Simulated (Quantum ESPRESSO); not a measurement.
Checking a run of Quantum ESPRESSO on the (110) slab of In (cut from a parent of space group no. 139; 6 atoms in the cell). The aim is a self-consistent single point with DFT, PBE, plane waves, GBRV 1.5 ultrasoft (PBE) pseudopotentials.

Cell that was meant: a = 5.0940 Å, b = 4.7096 Å, c = 16.6096 Å, α = 90.00°, β = 90.00°, γ = 90.00°.

Part of the input:

```fortran
 ibrav = 0
 nat = 6
 ntyp = 1
 ecutwfc = 20
 ecutrho = 100
 occupations = 'smearing'
 smearing = 'methfessel-paxton'
 degauss = 0.0099958
```

Log, with long lists cut:

```
     Presently no symmetry can be used with electric field

     Found identity + ( -0.5000 -0.5000  0.0000) symmetry
   [... lines left out ...]

     Smooth grid:    32539 G-vectors     FFT dimensions: (  27,  25,  90)

     Initial potential from superposition of free atoms

     starting charge      69.0000, renormalised to      78.0000

     negative rho (up, down):  4.312E-03 0.000E+00

     Adding external electric field

     Computed dipole along edir(3) :
        Dipole               -0.0002 Ry au,         -0.0004 Debye
        Dipole field         -0.0000 Ry au,

        Potential amp.        0.0000 Ry
        Total length         29.8182 bohr
     Self-consistent Calculation

     iteration #  1     ecut=    20.00 Ry     beta= 0.30

     Adding external electric field

     Computed dipole along edir(3) :
        Dipole                0.2585 Ry au,          0.6571 Debye
        Dipole field          0.0012 Ry au,

        Potential amp.       -0.0720 Ry
        Total length         29.8182 bohr

     total energy              =    -787.70774595 Ry
     estimated scf accuracy    <      42.20457508 Ry

     iteration #  2     ecut=    20.00 Ry     beta= 0.30

     Adding external electric field

     Computed dipole along edir(3) :
   [... lines left out ...]

        Potential amp.       -0.0005 Ry
        Total length         29.8182 bohr

     total energy              =    -795.76349084 Ry
     estimated scf accuracy    <          1.7E-10 Ry

     iteration # 16     ecut=    20.00 Ry     beta= 0.30

     negative rho (up, down):  7.600E-04 0.000E+00

     Adding external electric field

     Computed dipole along edir(3) :
        Dipole                0.0018 Ry au,          0.0046 Debye
        Dipole field          0.0000 Ry au,

        Potential amp.       -0.0005 Ry
        Total length         29.8182 bohr
     End of self-consistent calculation

     the Fermi energy is     1.5584 ev

!    total energy              =    -795.76349086 Ry
     estimated scf accuracy    <          2.9E-11 Ry
     smearing contrib. (-TS)   =      -0.00025982 Ry
     internal energy E=F+TS    =    -795.76323104 Ry

     electric field correction =       0.00000002 Ry

     convergence has been achieved in  16 iterations

     negative rho (up, down):  7.600E-04 0.000E+00

     Forces acting on atoms (cartesian axes, Ry/au):

     atom    1 type  1   force =     0.00000008    0.00000000    0.00020530
     atom    2 type  1   force =     0.00000020    0.00000005    0.00020527
     atom    3 type  1   force =    -0.00000010    0.00000004    0.00000260
     atom    4 type  1   force =    -0.00000008   -0.00000001    0.00000269
     atom    5 type  1   force =     0.00000001   -0.00000005   -0.00020794
     atom    6 type  1   force =    -0.00000012   -0.00000004   -0.00020793

     Total force =     0.000413     Total SCF correction =     0.000020

   JOB DONE.
```

Q: Is this run sound? If not, what is wrong?

A: The run is not sound. The fault is an energy in the wrong unit. A bare number is read in the key's own unit, and eV, Ry (13.6 eV) and Ha (27.2 eV) lie far apart, so the setting ends up far from the one that was meant. To fix it, convert the value to the unit that the key expects. The run converged in 16 iterations without an error; against the sound input the free energy rises by 11.4 eV/atom and the largest force goes from 0.090 to 0.005 eV/Å.

The sound input it was made from differs as follows (other fixes are possible):
```diff
- ecutwfc = 20
- ecutrho = 100
+ ecutwfc = 40
+ ecutrho = 200
```

With that input, the run converged in 16 iterations: free energy E − TS -10895.1149 eV; Fermi level (on the code's own zero) 1.63 eV; largest force (vector length) 0.090 eV/Å (DFT, PBE, plane waves, GBRV 1.5 ultrasoft (PBE) pseudopotentials).

On the sound input: the starting cell comes from a database of computed structures (which also holds hypothetical and non-ambient phases and stackings), without a prior relaxation at this level. The slab is cut from that crystal, and its faces are unrelaxed. Its lattice was rescaled in the plane by a random factor within 2.5 % of one. Without a gap this mesh is coarse (it stands for a supercell whose shortest in-plane vector is 19 Å).
